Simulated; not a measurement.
## Band offsets of ZnS against AlAs

Offsets in eV, ZnS less AlAs, by the potential line-up in superlattices of n layers of AlAs and m of ZnS; lattices are PBE's; HSE06 edges stand on the PBE line-up; where a layer carries a field, the mean of both interfaces. Materials are held in the type named, stable or not.

Values marked by level come from PBE (plane waves to 420 eV, PAW); HSE06 (plane waves to 420 eV, PAW). Geometries and values that name no level are of the first. No spin–orbit coupling; PBE gaps are too small against experiment. HSE06 ran on meshes of its own (5×3×3, 3×3×5); its edges and gaps are taken over the mesh and over extra points off it, mostly where PBE has its edges.

| type and plane | in-plane lattice | n/m | interfaces | ΔEv PBE | ΔEc PBE | ΔEv HSE06 | ΔEc HSE06 |
|---|---|---|---|---|---|---|---|
| (1) wurtzite (10-10) | AlAs | 4/4 | plain | -0.83 | – | -1.11 | -0.84 |
| (2) wurtzite (10-10) | ZnS | 4/4 | plain | -1.26 | – | -1.57 | +0.04 |
| (3) wurtzite (11-20) | AlAs | 7/7 | plain | -0.83 | – | -1.09 | -0.89 |
